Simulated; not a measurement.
SnS2 on ZrSe2 (ZrSe2 octahedral (1T); SnS2 octahedral (1T); the planes next to the gap being Se below and S above; facing atoms over hollows or bridges; layers strained to one cell), space group P3m1.

```xyz
6
Lattice="3.7550 0.0000 0.0000 -1.8775 3.2520 0.0000 0.0000 0.0000 27.2200" Properties=species:S:1:pos:R:3 pbc="T T T"
Se     1.8775     1.0840     8.5293
Zr     0.0000     0.0000    10.1309
Se     0.0000     2.1680    11.7327
S      0.0000     0.0000    15.7289
Sn     1.8775     1.0840    17.1892
S      0.0000     2.1680    18.6490
```

These are PBE (plane waves to 420 eV, PAW) values and carry that method's errors. No spin–orbit coupling. The atoms were relaxed without a dispersion term, which leaves the layers too far apart. Its k-point mesh 9×9×1, Fermi–Dirac width 0.01 eV. A dipole correction is on.

List the levels next to the gap at Γ of this cell's own (folded) zone, from the top of the valence band (the table ends after a fixed count of bands, which can cut a degenerate set).


```csv
band,E − E_v (eV)
v4,-1.525
v3,-1.216
v2,0.000
v1,0.000
c1,0.776
c2,1.097
c3,1.097
c4,1.615
```
